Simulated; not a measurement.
Sn under a change: biaxial strain +4.93 %, plane normal [110], relaxed out of plane

The reference is Sn in the diamond structure (space group Fd-3m, No. 227; a = 6.6558 Å; relaxed with 0.1 eV smearing). Axes: x, y, z lie along the cube axes.

Perturbation: biaxial strain +4.93 %, plane normal [110], relaxed out of plane (Cartesian); in-plane vectors clamped, the third vector and the atoms free.

Calculations: PBE (plane waves to 420 eV, PAW, spin-orbit coupling left out), earlier PAW set. Settings: 15×15×15 k-points, 0.1 eV Fermi–Dirac smearing.

| quantity | base | changed | shift |
|---|---|---|---|
| volume per atom | 36.86 Å³ | 39.48 Å³ | +2.62 Å³ |
| space group | Fd-3m (No. 227) | Imma (No. 74) | – |
| shortest interatomic distance | 288.2 pm | 292.5 pm | +4.3 pm |
| energy relative to the base (free energy F) | 0 meV/atom | +37 meV/atom | +37 meV/atom |
| pressure (mean of the normal stresses, compression positive) | 0.0 GPa | -2.0 GPa | -2.0 GPa |
| band gap | zero | zero | – |
| out-of-plane strain | – | -2.72 % | – |
| ratio −ε⊥/ε∥ | – | 0.55 | – |

A biaxial case was relaxed in a doubled cell and then solved in the primitive one. Whether these cells are dynamically stable was not tested.

The program is a first-principles code.
